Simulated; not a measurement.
A computed series for MgSnO3: element substitutions

Consider MgSnO3 (space group R-3, No. 148; a = 5.279 Å, c = 14.107 Å (hexagonal axes); a cell from a computed database, its experimental status unchecked).

Each row replaces one element on all its sites; cell and atoms are relaxed.

Method: PBEsol, no spin-orbit coupling.

| case | density | shortest interatomic distance | c/a ratio |
|---|---|---|---|
| base | 5.59 g/cm³ | 2.039 Å | 2.672 |
| Mg → Ca | 5.16 g/cm³ | (withheld) | 2.767 |
| Sn → Pt | 8.27 g/cm³ | (withheld) | 2.638 |
| O → F | (withheld) | 1.968 Å | (withheld) |

Complete the table.


- Mg → Ca, shortest interatomic distance: 2.061 Å
- Sn → Pt, shortest interatomic distance: 2.007 Å
- O → F, density: 4.61 g/cm³
- O → F, c/a ratio: 3.888

Stability against distortions was not tested. As relaxed here, MgPtO3 and MgSnF3 are hypothetical phases, not in the database extracts checked. All final runs are without spin polarisation. MgSnF3 changed shape or symmetry markedly on relaxing and may have left the parent's structure type.
